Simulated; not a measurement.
A thermal frame of free sheet of monolayer InSe, cell In18Se18, with vacuum along z, from MD with PBE, large-core Se at 900 K. These are PBE, large-core Se (plane waves, PAW) values and carry that method's errors.

```yaml
plane_wave_cutoff: 420 eV
k-points: 2x2x1 mesh shifted by half a step in the plane
Fermi-Dirac width: 0.078 eV
spin: not polarised; no spin-orbit coupling
```

A check of the k-sampling: on the last frame of the same run a denser mesh moved the PBE, large-core Se forces by 0.003 eV/Å rms and the free energy by 0.4 meV/atom.

```xyz
36
Lattice="12.2565 0.0000 0.0000 -6.1282 10.6144 0.0000 0.0000 0.0000 18.3734" Properties=species:S:1:pos:R:3 pbc="T T T"
Se     2.0082     1.2217    11.9873
Se     2.0858     1.6011     6.8686
In    -0.1316     2.5438    10.5790
In     0.0214     2.6569     7.9028
Se    -0.0484     4.8663    11.9693
Se     0.1844     4.8617     6.2397
In    -1.8970     5.9985    10.3362
In    -2.0816     5.9265     7.3148
Se    -2.2305     8.3246    11.8460
Se    -2.1294     8.7035     6.5545
In    -4.3291     9.6743    10.5920
In    -4.3502     9.3582     7.8164
Se     6.3189     1.3175    11.9444
Se     6.4347     1.2719     6.6567
In     3.9800     2.4831    10.6832
In     4.4639     2.4492     7.8444
Se     4.1116     4.9509    12.2515
Se     4.3188     4.8703     6.6895
In     2.3713     6.0428    10.7192
In     2.3805     5.8762     7.9432
Se     1.6023     8.3949    12.1337
Se     1.9926     8.2653     6.4594
In    -0.3414     9.4341    10.5882
In     0.1140     9.4046     7.9252
Se    10.1581     1.3683    11.8072
Se    10.5339     1.5071     6.4608
In     8.2466     2.4388    10.4085
In     8.5050     2.5403     7.6783
Se     8.2838     4.8866    11.4932
Se     7.9628     5.1974     6.3643
In     6.0261     6.1165    10.7850
In     6.0050     6.0909     8.0748
Se     5.9013     8.6196    11.9163
Se     5.8989     8.4447     6.5197
In     3.6460     9.5828    10.7829
In     3.8940     9.7449     7.7564
```

Give the forces on atoms 4, 13, 18, 21, 32, 36 (eV/Å).


```
atom              Fx Fy Fz
----  --------------------
In4     0.478 0.922 -0.217
Se13  -0.669 -0.102 -0.958
Se18  -0.220 -0.885 -1.349
Se21   0.931 -0.363 -0.759
In32    1.037 0.843 -0.442
In36   -0.032 -0.304 0.404
```
